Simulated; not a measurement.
Consider Mn$_{3}$Ir (space group P6_3/mmc, No. 194; a = 5.105 Å, c = 3.997 Å; non-magnetic; a cell from a computed database, its experimental status unchecked). Axes: x lies along a and z along c of the hexagonal cell.

The values are results of PBEsol (PAW; 420 eV plane waves; no spin-orbit coupling), not measurements.

Before the change:

The pressure is 0.0 GPa. The shortest interatomic distance is 2.402 Å.

Modification: the cell is compressed by 5.76 % along x with no lateral relaxation, atoms relaxed at fixed cell.

Question: How does this affect the pressure, energy relative to the base and shortest interatomic distance?

Answer: The pressure (mean of the normal stresses, compression positive) goes from zero to 23.0 GPa; the energy rises by 77 meV/atom; the shortest interatomic distance decreases by 0.0847 Å, from 2.402 Å to 2.318 Å.

Without a gap, meshes like the base's 11×11×12 leave anisotropic stresses uncertain by several tenths of a GPa, and small strain energies with them. The compressed cell carries an imposed strain. No phonon test of stability was made. Starting moments were lost while the base relaxed, and the final runs are not spin-polarised. Mn$_{3}$Ir is known, in its cubic phase, as an antiferromagnet with large Mn moments, so the values describe a non-magnetic model state that is probably not the ground state; volume and stiffness may differ much in a magnetic one.
